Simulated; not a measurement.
Abridged output:

```
Relaxation: its limit of steps is 50 (relax.max_steps)
Pseudopotential: Mo, paw, valence charge 14
Pseudopotential: Si, paw, valence charge 4
Crystal: 3 atoms, lattice volume = 40.685 Å³
Basis set: ecut = 500 eV, 1047 PW (Γ), exchange–correlation on 96×96×144 points (64 copies of the dense FFT grid, shifted against one another)
Bands: 15, of which v1, the nominal top of the filled ones, is band 11 counted from 1 (10 counted from 0)
Symmetry: 16 space group operations
k-points: 244 of 2744
Functional: x = r2scan, c = r2scan; τ floored in thin density (d = 2e-4 eV/Å³)
SCF iter   1: F=—  HF=-6248.041854 eV  |F-HF|=—  |Δ(HF+E_count)|=         —  Δρ=9.08e-2  dr2=5.00e0  dr2_τ=1.89e-1  ethr=3.10e-3  ⟨swp⟩=6.0  Hψ=22219  notcnv=0
SCF iter   2: F=—  HF=-6247.138720 eV  |F-HF|=—  |Δ(HF+E_count)|=   9.03e-1  Δρ=3.37e-2  dr2=3.85e-1  dr2_τ=1.12e-1  ethr=3.10e-3  ⟨swp⟩=2.4  Hψ=9181  notcnv=0
SCF 1 converged in 8 iterations: F = -6247.153685 eV  dr2 = 5.39e-9
relax step   1: F+E_penalty+E_count = -6247.15368481 eV  Δ(F+E_penalty+E_count) = +0.000e0 eV  max|allowed force component| = 2.031e-2 eV/Å  Δτ_max = 0.0000 Å  P = -2.797 GPa  Ω = 40.685 Å³  fix = [a, b, gamma]  reactions: a -4.633, b -4.633 GPa  (8 SCF iters, dr2 threshold 1.00e-7 eV, accepted)
[... steps on the carried basis left out ...]
relax step   4: F+E_penalty+E_count = -6247.15388367 eV  Δ(F+E_penalty+E_count) = -6.863e-7 eV  max|allowed force component| = 5.813e-4 eV/Å  Δτ_max = 0.0001 Å  P = -3.169 GPa  Ω = 40.754 Å³  energy of the carried Pulay correction = -1.466e-5 eV  fix = [a, b, gamma]  reactions: a -4.755, b -4.755 GPa  (4 SCF iters, dr2 threshold 6.20e-10 eV, accepted)
Crystal: 3 atoms, lattice volume = 40.754 Å³
SCF iter   1: F=—  HF=-6247.153901 eV  |F-HF|=—  |Δ(HF+E_count)|=         —  Δρ=3.00e-6  dr2=3.76e-10  dr2_τ=2.67e-9  ethr=3.69e-8  ⟨swp⟩=3.6  Hψ=32821  notcnv=0
SCF iter   2: F=—  HF=-6247.153900 eV  |F-HF|=—  |Δ(HF+E_count)|=   5.23e-7  Δρ=1.65e-6  dr2=1.26e-10  dr2_τ=1.08e-10  ethr=1.71e-12  ⟨swp⟩=2.9  Hψ=7450  notcnv=0
SCF 5 converged in 5 iterations: F = -6247.153900 eV  dr2 = 1.20e-13
SCF converged after 5 iterations
Free energy (F): -6247.153900 eV
Internal energy: -6247.152040 eV  (E = F + TS)
E sigma→0 (E₀):  -6247.152970 eV
Entropy (-TS):   -0.001860 eV (-0.620 meV/atom)
Fermi energy:    15.660016 eV
--- Forces (eV/Å), atoms counted from 1 ---
  atom   1  Mo    -0.00000000    -0.00000000     0.00000000
  atom   2  Si     0.00000000    -0.00000000     0.00057956
  atom   3  Si    -0.00000000     0.00000000    -0.00057956
--- Stress (GPa, compression-positive) ---
       -4.755608      -0.000000       0.000000
       -0.000000      -4.755608      -0.000000
        0.000000      -0.000000       0.002528
  P = ⅓ Tr σ = -3.1696 GPa (-31.696 kbar)
--- Relaxed structure (4 steps of the walk, 4 accepted, 1 SCFs on fresh bases) ---
  cell:  # Å, volume = 40.7538 Å³
    - [3.2338709257, 6.677430993837433e-23, -2.078114949568366e-11]
    - [6.677430694932768e-23, 3.2338709257, 2.0781149030541388e-11]
    - [1.6169354628750419, -1.6169354628750419, 3.8969328767961864]
  atoms:
    - { symbol: Mo, position: [-1.727890864677717e-31, -2.0328141290399292e-31, 1.6287949068332471e-43] }
    - { symbol: Si, position: [0.664536256175212, 0.33546374382478794, 0.6709274876495761] }
    - { symbol: Si, position: [0.33546374382478794, 0.664536256175212, 0.329072512350424] }
```

Task: What was computed, and what are the main results?

Result: MoSi2, 3 atoms in the cell, with DFT with r2SCAN, PAW potentials and a 500 eV plane-wave cutoff, no spin-orbit coupling, earlier PAW set. The last SCF converged to F = -6247.153900 eV, or -2082.3846 eV per atom, at a pressure of -3.17 GPa. The total energy compares only with runs of the same code, potentials and settings.

The strained crystal has no gap and was solved on a 14×14×14 k-mesh with 0.05 eV Fermi-Dirac smearing. The in-plane lattice was held fixed, so the in-plane stress of -4.76 GPa remains, while the stress along the normal relaxed to nearly zero. Stability against distortions was not tested. The final runs are not spin-polarised. The cell was made from MoSi$_{2}$ (space group I4/mmm, No. 139) by this change: biaxial strain +0.99 %, plane normal [001], relaxed out of plane.

Keys are those of the program.
